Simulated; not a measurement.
## InBi: response to strain

Consider InBi in the zinc blende structure (space group F-43m, No. 216; a cell from a computed database, its experimental status unchecked).

```xyz
2
Lattice="0.0000 3.3796 3.3796 3.3796 0.0000 3.3796 3.3796 3.3796 0.0000" Properties=species:S:1:pos:R:3 pbc="T T T"
In     0.0000     0.0000     0.0000
Bi     5.0694     5.0694     5.0694
```

Cartesian axes are those of the cell as printed.

Strains are applied to the cell and any free atomic positions relax; under biaxial strain the out-of-plane vector relaxes too; under stress the whole cell relaxes.

Calculations: r2SCAN (PAW; 500 eV plane waves; no spin-orbit coupling), earlier PAW set.

Notes on the quantities. pressure: mean of the normal stresses, compression positive; energy relative to the base: free energy F.

```tsv
case	shortest interatomic distance	pressure	energy relative to the base
base	5.531 bohr	0.0 GPa	0 meV/atom
biaxial strain −2.43 %, plane normal [001], relaxed out of plane	5.494 bohr	0.8 GPa	+6.9 meV/atom
biaxial strain −0.99 %, plane normal [001], relaxed out of plane	5.515 bohr	0.3 GPa	+1.1 meV/atom
biaxial strain +1.57 %, plane normal [111], relaxed out of plane	5.538 bohr	-0.7 GPa	+4.1 meV/atom
uniaxial strain ε_yy = +4.61 %	5.617 bohr	-1.5 GPa	+12 meV/atom
uniaxial strain ε_yy = +5.96 %	5.643 bohr	-1.8 GPa	+20 meV/atom
uniaxial stress, 3 GPa compression along x	5.924 bohr	–	+97 meV/atom
tensor shear ε_xy = −0.52 %	5.525 bohr	0.0 GPa	+0.3 meV/atom
```

Stability under load was not tested beyond the relaxation. Under uniaxial stress, 3 GPa compression along x the cell changed shape so far that it is another structure.
